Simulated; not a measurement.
Amorphous Si$_{26}$O$_{36}$C$_{8}$, 70 atoms at 2.23 g/cm³, one PBE-relaxed geometry, zone centre. Methods: PBE, scalar-relativistic without spin-orbit coupling; r2SCAN, scalar-relativistic without spin-orbit coupling; HSE06, scalar-relativistic without spin-orbit coupling. Plane waves to 420 eV (r2SCAN 500 eV); exact exchange is cut at the cell's faces. At PBE the levels at the filled edge of the gap are localised (band-tail or defect states), and the nearest spread-out levels lie 2.2 eV apart at the zone centre. The higher rungs were started with moments on some atoms, which died out.

The cell was made by melting and quenching with the CHGNet potential and then relaxed with DFT. O atoms were pushed apart under 1.9 Å during the dynamics, to hinder bonds among them. The hot cell started wider than the set density and was brought back towards it in steps. It is the lowest in DFT energy of 2 quenches. It is a model cell: composition and starting density were chosen by hand, and all elements were melted together. No dispersion term was used. Its density started from a set value of 2.42 and ended at 2.23 g/cm³. The quench (nominally 400 K/ps over its main leg) was far faster than any real one, so the model tends to hold more defects than a real film. A cell of this size samples the disorder only roughly. Volume and shape were free in the relaxation.

The relaxation ran on the zone centre alone. At PBE the level gap is 0.70 eV on a 2×2×2 Γ-centred mesh, and the spacing at the zone centre alone 0.77 eV.

Q: What zone-centre spacing does r2SCAN give, roughly?

A: 0.94 eV (+0.17 eV against PBE).

Q: What zone-centre spacing does HSE06 give, roughly?

A: 1.53 eV (+0.75 eV against PBE).

The highest filled and the lowest empty state spread over these numbers of atoms (participation numbers): PBE: 6.2 and 11.4; r2SCAN: 6.0 and 12.1; HSE06: 6.0 and 13.8.
